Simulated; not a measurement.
Abridged output:

```
Relaxation: its limit of steps is 50 (relax.max_steps)
Pseudopotential: P, paw, valence charge 5
Pseudopotential: Ga, paw, valence charge 13
Crystal: 2 atoms, lattice volume = 38.005 Å³
Basis set: ecut = 420 eV, 749 PW (Γ), exchange–correlation on 50×50×54 points (8 copies of the dense FFT grid, shifted against one another)
Bands: 13, of which v1, the nominal top of the filled ones, is band 9 counted from 1 (8 counted from 0)
Symmetry: 6 space group operations
k-points: 146 of 1331 (time reversal used)
Functional: x = pbesol(κ = 0.804, μ = 0.12345679012345678), c = pbesol(β = 0.046)
SCF iter   1: F=—  HF=-4484.151732 eV  |F-HF|=—  |Δ(HF+E_count)|=         —  Δρ=4.72e-2  dr2=6.80e-1  ethr=3.10e-3  ⟨swp⟩=6.2  Hψ=13149  notcnv=0
SCF iter   2: F=—  HF=-4483.985898 eV  |F-HF|=—  |Δ(HF+E_count)|=   1.66e-1  Δρ=2.18e-2  dr2=9.50e-2  ethr=3.10e-3  ⟨swp⟩=2.2  Hψ=3809  notcnv=0
SCF 1 converged in 7 iterations: F = -4483.974102 eV  dr2 = 1.64e-8
relax step   1: F+E_penalty+E_count = -4483.97410196 eV  Δ(F+E_penalty+E_count) = +0.000e0 eV  max|allowed force component| = 5.466e-1 eV/Å  Δτ_max = 0.0000 Å  P = +5.933 GPa  Ω = 38.005 Å³  fix = [a, b, gamma]  reactions: a +9.717, b +9.717 GPa  (7 SCF iters, dr2 threshold 1.00e-7 eV, accepted)
[... steps on the carried basis left out ...]
relax step   5: F+E_penalty+E_count = -4483.98944915 eV  Δ(F+E_penalty+E_count) = -1.191e-5 eV  max|allowed force component| = 6.539e-6 eV/Å  Δτ_max = 0.0004 Å  P = +5.468 GPa  Ω = 37.995 Å³  energy of the carried Pulay correction = +1.539e-6 eV  fix = [a, b, gamma]  reactions: a +8.202, b +8.202 GPa  (3 SCF iters, dr2 threshold 2.77e-8 eV, accepted)
Crystal: 2 atoms, lattice volume = 37.995 Å³
SCF iter   1: F=—  HF=-4483.989446 eV  |F-HF|=—  |Δ(HF+E_count)|=         —  Δρ=9.43e-6  dr2=1.69e-8  ethr=1.59e-6  ⟨swp⟩=2.8  Hψ=17809  notcnv=0
SCF iter   2: F=—  HF=-4483.989447 eV  |F-HF|=—  |Δ(HF+E_count)|=   8.10e-7  Δρ=4.14e-6  dr2=2.86e-9  ethr=9.40e-11  ⟨swp⟩=3.9  Hψ=4738  notcnv=0
SCF 6 converged in 6 iterations: F = -4483.989447 eV  dr2 = 5.62e-13
SCF converged after 6 iterations
Free energy (F): -4483.989447 eV
Internal energy: -4483.989447 eV  (E = F + TS)
E sigma→0 (E₀):  -4483.989447 eV
Entropy (-TS):   -0.000000 eV (-0.000 meV/atom)
Fermi energy:    8.466489 eV
--- Forces (eV/Å), atoms counted from 1 ---
  atom   1  P     -0.00000000    -0.00000000     0.00001386
  atom   2  Ga    -0.00000000    -0.00000000    -0.00001425
--- Stress (GPa, compression-positive) ---
        8.202303       0.000000       0.000000
        0.000000       8.202303       0.000000
        0.000000       0.000000      -0.000459
  P = ⅓ Tr σ = 5.4680 GPa (54.680 kbar)
--- Relaxed structure (5 steps of the walk, 5 accepted, 1 SCFs on fresh bases) ---
  cell:  # Å, volume = 37.9947 Å³
    - [3.7044107886111166, 1.1234074078061706e-96, -7.669966968641566e-20]
    - [1.8522053943055583, 3.208113848990373, -8.816773165093994e-20]
    - [1.8522053943055583, -1.069371282996791, 3.197083070652727]
  atoms:
    - { symbol: P, position: [0.49435146878028235, 0.752824265609859, 0.2584727968295766] }
    - { symbol: Ga, position: [0.005648531219717721, -0.0028242656098588607, -0.00847279682957658] }
```

Q: What was computed, and what are the main results?

A: GaP, 2 atoms in the cell, with PBEsol (PAW; 420 eV plane waves; no spin-orbit coupling), earlier PAW set. The last SCF converged to F = -4483.989447 eV, or -2241.9947 eV per atom, at a pressure of 5.47 GPa. The total energy compares only with runs of the same code, potentials and settings.

The cells carry an imposed strain or load. No phonon test of stability was made. The cell was made from GaP in the zinc blende structure (space group F-43m, No. 216) by this change: biaxial strain −3.68 %, plane normal [111], relaxed out of plane.

Keys are those of the program.
